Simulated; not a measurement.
Cost and result by functional for the adsorption energy of O on the 1x1 (110) surface of 3C silicon carbide (cut with top plane C + Si), one in a 2x2 cell, started at the site 'over Si at depth 1.5 Å', in the program (plane waves, PAW). Single points on the PBE structure, on one kind of machine; costs are rough ratios of the slab run's core time (references not counted) to the cheapest single point. r2SCAN's cost holds its higher cutoff (500 against 420 eV). Differences are taken against r2SCAN for comparison alone: no measured value is at hand, so the table doesn't rank accuracy.

Model: 49-atom slab, 7.7 Å thick at the start under the adsorbate (thin: gaps and levels are the slab's own), 3x3x1 mesh, Fermi-Dirac 0.01 eV, dipole correction, 24 atoms held, the rest relaxed; symmetry of the start imposed; spin-polarised, no spin-orbit, no U, no dispersion correction. The starting moment vanished. At the end it is bonded to C. In PBE it is, or lies within 0.03 eV of, the lowest of the starts that converged. These notes are the PBE run's. RPBE: The program's check for a lower electronic state was not made. r2SCAN: The program's check for a lower electronic state was not made. Adsorption energies are against ½ O2(g). A negative adsorption energy means that the adsorbate is more stable on the surface than in its reference.

```
functional                     relative cost  adsorption energy (eV)  less r2SCAN (eV)
-----------------------------  -------------  ----------------------  ----------------
RPBE                                       1                   -1.65              0.06
r2SCAN                                     2                   -1.71              0.00
PBE (the relaxed run's value)              –                   -1.86             -0.14
```

The values span 0.20 eV, while the single points' costs differ by a factor of roughly 2. Differences are of unrounded values.

The program is a quantum-chemistry and plane-wave code.
